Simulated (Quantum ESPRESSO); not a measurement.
Output of a Quantum ESPRESSO run (abridged):

```
     Message from routine setup:
     using ibrav=0 with symmetry is DISCOURAGED, use correct ibrav instead
     G-vector sticks info
     --------------------
     sticks:   dense  smooth     PW     G-vecs:    dense   smooth      PW
     Sum        4291    2133    621               143831    50877    7907

     bravais-lattice index     =            0
     lattice parameter (alat)  =      14.6496  a.u.
     unit-cell volume          =    1064.9548 (a.u.)^3
     number of atoms/cell      =           12
     number of atomic types    =            4
     number of electrons       =       180.00
     number of Kohn-Sham states=          108
     kinetic-energy cutoff     =      50.0000  Ry
     charge density cutoff     =     400.0000  Ry
     scf convergence threshold =      1.0E-10
     mixing beta               =       0.4000
     number of iterations used =            8  plain     mixing
     Exchange-correlation=  SLA  PZ   NOGX NOGC
                           (   1   1   0   0   0   0   0)

     crystal axes: (cart. coord. in units of alat)
               a(1) = (   1.000000   0.000000   0.000000 )
               a(2) = (   0.000000   0.309197   0.547757 )
               a(3) = (   0.000000  -0.309197   0.547757 )

     reciprocal axes: (cart. coord. in units 2 pi/alat)
               b(1) = (  1.000000  0.000000 -0.000000 )
               b(2) = ( -0.000000  1.617092  0.912814 )
               b(3) = (  0.000000 -1.617092  0.912814 )

     ./mg_lda_v1.4.uspp.F.UPF
     Pseudo is Ultrasoft, Zval = 10.0
     Using radial grid of  821 points,  7 beta functions with:
     Q(r) pseudized with  8 coefficients,  rinner =    1.200   1.200   1.200
                                                       1.200   1.200

     ./co_lda_v1.2.uspp.F.UPF
     Pseudo is Ultrasoft + core correction, Zval = 17.0
     Using radial grid of  863 points,  6 beta functions with:
   [... lines left out ...]
         5        Co     tau(   5) = (   0.7549200   0.0000000   1.0898054  )
         6        Co     tau(   6) = (   0.2450800   0.0000000   1.0898054  )
         7        Co     tau(   7) = (   0.0000000  -0.1487114   0.4586913  )
         8        Co     tau(   8) = (   0.0000000   0.1487114   0.4586913  )
         9        Ni1    tau(   9) = (   0.0000000   0.0000000   0.1895347  )
        10        Ni2    tau(  10) = (   0.5000000   0.1520013   0.6408751  )
        11        Ni2    tau(  11) = (   0.5000000  -0.1520013   0.6408751  )
        12        Ni1    tau(  12) = (   0.5000000   0.0000000   0.9105138  )

     number of k points=    14  Gaussian smearing, width (Ry)=  0.0200
                       cart. coord. in units 2pi/alat
        k(    1) = (   0.0000000   0.0000000   0.0000000), wk =   0.0208333
        k(    2) = (   0.0000000  -0.4042729   0.2282036), wk =   0.0833333
        k(    3) = (   0.0000000   0.8085458  -0.4564072), wk =   0.0416667
   [... 11 lines left out ...]

     Dense  grid:   143831 G-vectors     FFT dimensions: (  96,  60,  60)

     Smooth grid:    50877 G-vectors     FFT dimensions: (  72,  45,  45)

     Initial potential from superposition of free atoms

     starting charge     166.7992, renormalised to     180.0000
     Self-consistent Calculation

     iteration #  1     ecut=    50.00 Ry     beta= 0.40
     Davidson diagonalization with overlap
     ethr =  1.00E-02,  avg # of iterations =  7.1

     total energy              =   -2958.00764421 Ry
     estimated scf accuracy    <     244.12167622 Ry

     total magnetization       =     2.88 Bohr mag/cell
     absolute magnetization    =     3.83 Bohr mag/cell

     iteration #  2     ecut=    50.00 Ry     beta= 0.40
     Davidson diagonalization with overlap
     ethr =  1.00E-02,  avg # of iterations =  6.9

     total energy              =   -3001.94488124 Ry
     estimated scf accuracy    <     817.14680425 Ry

     total magnetization       =     0.31 Bohr mag/cell
     absolute magnetization    =     0.64 Bohr mag/cell

     iteration #  3     ecut=    50.00 Ry     beta= 0.40
     Davidson diagonalization with overlap
     ethr =  1.00E-02,  avg # of iterations =  6.2

     total energy              =   -3062.83437120 Ry
     estimated scf accuracy    <      90.96533538 Ry

   [... lines left out ...]
     estimated scf accuracy    <          8.4E-10 Ry

     total magnetization       =     5.98 Bohr mag/cell
     absolute magnetization    =     7.20 Bohr mag/cell

     iteration # 32     ecut=    50.00 Ry     beta= 0.40
     Davidson diagonalization with overlap
     ethr =  3.89E-13,  avg # of iterations =  1.0

     Magnetic moment per site  (integrated on atomic sphere of radius R)
     atom   1 (R=0.148)  charge=  8.8166  magn= -0.0440
     atom   2 (R=0.148)  charge=  8.8166  magn= -0.0440
     atom   3 (R=0.148)  charge=  8.8125  magn= -0.0333
     atom   4 (R=0.148)  charge=  8.8125  magn= -0.0333
     atom   5 (R=0.123)  charge= 15.1784  magn=  1.3466
     atom   6 (R=0.123)  charge= 15.1784  magn=  1.3466
     atom   7 (R=0.123)  charge= 15.2030  magn=  1.3496
     atom   8 (R=0.123)  charge= 15.2030  magn=  1.3496
     atom   9 (R=0.127)  charge= 16.5058  magn=  0.3864
     atom  10 (R=0.125)  charge= 16.4394  magn=  0.2205
     atom  11 (R=0.125)  charge= 16.4394  magn=  0.2205
     atom  12 (R=0.127)  charge= 16.4993  magn=  0.2774
     End of self-consistent calculation

 ------ SPIN UP ------------

          k = 0.0000 0.0000 0.0000 (  6409 PWs)   bands (ev):

   -89.7911 -89.6412 -89.5392 -89.5206 -82.1920 -82.1510 -82.1469 -82.1396
   -61.6024 -61.6001 -61.5632 -61.5612 -50.7538 -50.6073 -50.5980 -50.4963
   -50.4873 -50.4566 -50.4221 -50.3633 -50.3462 -50.3247 -50.2913 -50.2341
   [... 11 lines left out ...]

          k = 0.0000-0.4043 0.2282 (  6385 PWs)   bands (ev):

   -89.7911 -89.6408 -89.5368 -89.5234 -82.1870 -82.1594 -82.1469 -82.1362
   -61.6023 -61.6000 -61.5632 -61.5612 -50.7533 -50.5980 -50.5901 -50.4961
   -50.4871 -50.4494 -50.4222 -50.3610 -50.3488 -50.3383 -50.2894 -50.2473
   [... 11 lines left out ...]

   [... 12 blocks of this kind left out ...]

 ------ SPIN DOWN ----------

          k = 0.0000 0.0000 0.0000 (  6409 PWs)   bands (ev):

   -89.2687 -89.2603 -89.2368 -89.2216 -80.4602 -80.4215 -80.4150 -80.4119
   -61.6125 -61.6101 -61.5767 -61.5747 -50.2655 -50.1855 -50.1354 -50.1200
   -50.1022 -50.0815 -50.0558 -50.0459 -50.0403 -50.0207 -50.0171 -49.9832
   [... 11 lines left out ...]

          k = 0.0000-0.4043 0.2282 (  6385 PWs)   bands (ev):

   -89.2674 -89.2603 -89.2355 -89.2242 -80.4550 -80.4261 -80.4215 -80.4061
   -61.6124 -61.6101 -61.5768 -61.5748 -50.2430 -50.1850 -50.1291 -50.1143
   -50.1015 -50.0815 -50.0540 -50.0458 -50.0428 -50.0375 -50.0226 -49.9961
   [... 11 lines left out ...]

   [... 12 blocks of this kind left out ...]

     the Fermi energy is    12.7744 ev

!    total energy              =   -3066.52175592 Ry
     estimated scf accuracy    <          5.1E-11 Ry
     smearing contrib. (-TS)   =      -0.02874318 Ry
     internal energy E=F+TS    =   -3066.49301273 Ry

     The total energy is F=E-TS. E is the sum of the following terms:
     one-electron contribution =   -2117.14111330 Ry
     hartree contribution      =    1124.75423525 Ry
     xc contribution           =    -335.00759870 Ry
     ewald contribution        =   -1739.09853599 Ry

     total magnetization       =     5.98 Bohr mag/cell
     absolute magnetization    =     7.20 Bohr mag/cell

     convergence has been achieved in  32 iterations

     Forces acting on atoms (cartesian axes, Ry/au):

     atom    1 type  1   force =    -0.00158075    0.00000000   -0.00021767
     atom    2 type  1   force =     0.00158075    0.00000000   -0.00021767
     atom    3 type  1   force =     0.00036427    0.00000000   -0.00015670
     atom    4 type  1   force =    -0.00036427   -0.00000000   -0.00015670
     atom    5 type  2   force =     0.00095768    0.00000000   -0.00073788
     atom    6 type  2   force =    -0.00095768   -0.00000000   -0.00073788
     atom    7 type  2   force =     0.00000000   -0.00574527    0.00304644
     atom    8 type  2   force =     0.00000000    0.00574527    0.00304644
     atom    9 type  3   force =     0.00000000    0.00000000   -0.00222860
     atom   10 type  4   force =     0.00000000    0.00623437   -0.00321199
     atom   11 type  4   force =     0.00000000   -0.00623437   -0.00321199
     atom   12 type  3   force =     0.00000000    0.00000000    0.00478420

     Total force =     0.014803     Total SCF correction =     0.000012

          total   stress  (Ry/bohr**3)                   (kbar)     P=     -101.91
  -0.00066171   0.00000000   0.00000000          -97.34        0.00        0.00
   0.00000000  -0.00067282   0.00000000            0.00      -98.98        0.00
   0.00000000   0.00000000  -0.00074381            0.00        0.00     -109.42

   JOB DONE.
```

Task: Write an input that gives this output.

Result: Other spellings and defaults could give the same log, and not every line can be read from it. The input that was run (DFT, LDA (PZ), plane waves, GBRV 1.5 ultrasoft (LDA) pseudopotentials):

```fortran
&control
    calculation = 'scf'
    prefix = 'pwscf'
    outdir = './tmp'
    pseudo_dir = './'
    tprnfor = .true.
    tstress = .true.
/
&system
    ibrav = 0
    nat = 12
    ntyp = 4
    ecutwfc = 50
    ecutrho = 400
    occupations = 'smearing'
    smearing = 'gaussian'
    degauss = 0.019992
    nspin = 2
    starting_magnetization(2) = 0.176
    starting_magnetization(3) = 0.111
/
&electrons
    conv_thr = 1.0d-10
    mixing_beta = 0.4
/
ATOMIC_SPECIES
Mg    24.3050  mg_lda_v1.4.uspp.F.UPF
Co    58.9332  co_lda_v1.2.uspp.F.UPF
Ni1   58.6934  ni_lda_v1.4.uspp.F.UPF
Ni2   58.6934  ni_lda_v1.4.uspp.F.UPF
ATOMIC_POSITIONS angstrom
Mg    6.298152343    0.000000000    5.661050634
Mg    1.454087657    0.000000000    5.661050634
Mg    5.311602281    0.000000000    2.830610244
Mg    2.440637719    0.000000000    2.830610244
Co    5.852321021    0.000000000    8.448433137
Co    1.899918979    0.000000000    8.448433137
Co    0.000000000   -1.152846691    3.555885116
Co    0.000000000    1.152846691    3.555885116
Ni1   0.000000000    0.000000000    1.469318567
Ni2   3.876120000    1.178350452    4.968217800
Ni2   3.876120000   -1.178350452    4.968217800
Ni1   3.876120000    0.000000000    7.058521128
K_POINTS automatic
3 4 4  0 0 0
CELL_PARAMETERS angstrom
   7.752240000     0.000000000     0.000000000
   0.000000000     2.396970000     4.246340000
   0.000000000    -2.396970000     4.246340000
```

The starting cell comes from a database of computed structures (which also holds hypothetical and non-ambient phases and stackings), without a prior relaxation at this level. The magnetic order is the one reached from the typed start; others were not searched systematically. With a pressure of about -10 GPa the cell is away from its equilibrium volume at this level.
